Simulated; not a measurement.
Sn on the 1x1 (111) surface of fcc Ag, one in a 3x3 cell, energies for each (67.1 Å²). Energies are against an atom of beta tin, without zero-point or thermal terms; each row is named by its start. No converged result for: 1 more start.

The numbers are results of PBE (plane waves to 420 eV, PAW), not measurements.

Set-up: 37 atoms, 7.1 Å thick at the start under the adsorbate (thin: gaps and levels are the slab's own); mesh 4x4x1; 0.1 eV smearing; dipole correction on; 18 atoms held, the rest relaxed; each run with such symmetry as its start has; spin-polarised, no spin-orbit, no U, no dispersion correction.

A negative adsorption energy means that the adsorbate is more stable on the surface than in its reference. Heights count from the host atoms within 0.3 Å of the top one.

```json
[
 {"starting site": "top Ag", "E_ads (eV)": "0.90", "height (Å)": "2.23", "nearest host atom (Å)": "Ag 2.58", "bonded to": "Ag", "Δ work function (eV)": "-0.27", "lateral drift (Å)": "0.0", "moment (μB)": "0.0"},
 {"starting site": "hollow Ag-Ag-Ag over Ag at depth 2.4 Å", "E_ads (eV)": "0.46", "height (Å)": "2.15", "nearest host atom (Å)": "Ag 2.78", "bonded to": "3 Ag", "Δ work function (eV)": "-0.14", "lateral drift (Å)": "0.0", "moment (μB)": "0.0"}
]
```
